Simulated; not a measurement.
For corundum In2O3 (high-pressure phase), PBEsol (plane waves, PAW) gives:

| Property | Result |
|---|---|
| lattice parameter a | 5.513 Å |
| lattice parameter c | 14.534 Å |
| cohesive energy | 4.75 eV/atom |

What does r²SCAN+rVV10 (plane waves, PAW) give for the same quantities?


- lattice constant a: 5.499 Å (shrinks by 0.3 %)
- lattice parameter c: 14.490 Å (falls by 0.3 %)
- cohesive energy: 4.66 eV/atom (shrinks by 0.09 eV/atom)

Changes are worked out from the printed values.

Unless a cell is named, each level is at its own relaxed cell (PBEsol 12.75, r²SCAN+rVV10 12.65 Å³/atom).

Levels without +SOC leave out spin–orbit coupling, which shifts energies and cells of such heavy elements.

The program's density-functional and Hartree–Fock values are scalar-relativistic unless marked +SOC, with PAW data made under PBE.
